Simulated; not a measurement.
A set of cells, compared by their band gap.

Cell A: BeS (zinc blende, F-43m), 2 atoms in the cell, k-point mesh 12×12×12 on the run's own vectors.
```yaml
crystal:
  lattice:
    - [0.00000, 2.43803, 2.43803]
    - [2.43803, 0.00000, 2.43803]
    - [2.43803, 2.43803, 0.00000]
  atoms:
    - { symbol: Be, position: [0.00000, 0.00000, 0.00000] }
    - { symbol: S, position: [0.25000, 0.25000, 0.25000] }
```

Cell B: BeS (rock salt, Fm-3m), 2 atoms in the cell; this is a structure built by hand that this text hasn't matched to a measured one, k-point mesh 12×12×12 on the run's own vectors.
```xyz
2
Lattice="0.0000 2.3146 2.3146 2.3146 0.0000 2.3146 2.3146 2.3146 0.0000" Properties=species:S:1:pos:R:3 pbc="T T T"
S      0.0000     0.0000     0.0000
Be     2.3146     2.3146     2.3146
```

All numbers come from an electronic-structure code, plane waves with PAW, the program's default PAW set, cutoff 420 eV, 500 eV for r2SCAN. The structures are at rest with PBE; other levels are single points on them. Neutral cells; Fermi-Dirac smearing of at most 0.05 eV in the solids, energies taken to zero width. The lattices are those relaxed with PBE, so at other levels the solids can be strained, which adds to the spread. A dispersion term ran beside these levels; it doesn't touch the electrons. Gaps are highest filled to lowest empty Kohn-Sham level on the run's k-point mesh, states of defects and surfaces included; edges off the mesh make the true gap smaller, and under 0.08 eV counts as none.

### Question
Predict the band gap (eV) of each cell with r2SCAN.

### Answer
```
cell           r2SCAN
----  ---------------
A     3.60 (indirect)
B     1.36 (indirect)
```

With r2SCAN the value of A exceeds that of B by 2.24 eV.

### Question
And at the other levels?

### Answer
```
system              PBE
------  ---------------
A       3.15 (indirect)
B       0.99 (indirect)
```

With PBE the value of A exceeds that of B by 2.16 eV.
